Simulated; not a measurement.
**Ag2ZnSn(S,Se)4: Ag$_{2}$SnZnS$_{2}$Se$_{2}$**

A 16-atom cell of Ag2ZnSn(S,Se)4 started in the kesterite structure, site fractions S 0.500, Se 0.500, short-range order -0.33 among the nearest mixed sites of the first mixed sublattice (0 is random, a negative value favours unlike neighbours), space group P1 at the end.

Computed with PBE (plane waves to 420 eV, PAW). Scalar-relativistic, without spin–orbit coupling. Its k-point mesh 4×4×2, Fermi–Dirac width 0.01 eV.

```
Quantity                                                                                         Value
---------------------------------------------------------  -------------------------------------------
volume per atom                                                                               25.30 Å³
Ag–Se bonds (within 1.22 times the sum of covalent radii)  2.689 Å on average, from 2.680 to 2.698 (8)
Ag–S bonds (within 1.22 times the sum of covalent radii)   2.553 Å on average, from 2.544 to 2.564 (8)
S–Zn bonds (within 1.22 times the sum of covalent radii)   2.367 Å on average, from 2.364 to 2.372 (4)
Se–Zn bonds (within 1.22 times the sum of covalent radii)  2.490 Å on average, from 2.483 to 2.494 (4)
PBE gap over the mesh and listed points off it                                                 0.18 eV
```

```xyz
16
Lattice="5.9781 -0.0006 -0.0013 -0.0006 5.9708 0.0302 -0.0026 0.0571 11.3413" Properties=species:S:1:pos:R:3 pbc="T T T"
Ag     0.0062     0.1774     0.0084
Ag     2.8727     2.9802     5.6816
Ag    -0.0134     2.7703     2.8398
Ag     2.8717     0.0894     8.5061
Zn     2.9704     0.0581     2.8381
Zn     0.1315     3.0675     8.5232
Sn     0.0434    -0.0173     5.6723
Sn     3.0015     2.9905     0.0152
Se     1.5386     4.5042     1.5101
Se     4.6482     1.5848     7.1564
S      1.5459     1.3319     4.2437
Se     4.5594     4.4693     9.8790
S      1.4203     4.4951     7.1441
S      4.2873     1.4460     1.4500
S      1.4982     1.7197     9.9026
Se     4.4654     4.5534     4.1918
```
